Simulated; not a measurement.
# PBE against r2SCAN: NiSi, pressure 0.7 GPa

Start from NiSi (space group Pnma, No. 62; a = 5.190 Å, b = 3.350 Å, c = 5.624 Å; non-magnetic).

(Cell as relaxed with PBE.)

Levels (PAW, earlier PAW set): PBE (420 eV, spin-orbit coupling left out); r2SCAN (500 eV, no spin-orbit coupling).

Each level relaxes its own structure.

```tsv
base	PBE	r2SCAN
volume per atom	12.22 Å³	11.92 Å³
band gap	zero	zero
```

Perturbation: cell and atoms relaxed at a pressure of 0.7 GPa.

```json
[
 {"quantity": "volume per atom", "PBE": "12.17 Å³", "r2SCAN": "…"},
 {"quantity": "band gap", "PBE": "zero", "r2SCAN": "…"}
]
```

Question: Given the PBE results, estimate those of r2SCAN.

Answer: 
- volume per atom, r2SCAN: 11.87 Å³
- band gap, r2SCAN: zero

PBE's volume per atom lies 0.30 Å³ above r2SCAN's (2.5 %); the two agree on the band gap. Neither level is exact; r2SCAN is the comparison here, not a measurement.

Load acts through the strain it causes; cell and atoms are relaxed under it. No phonon test of stability was made. Seeded moments were not kept for the base. All final runs are without spin polarisation.
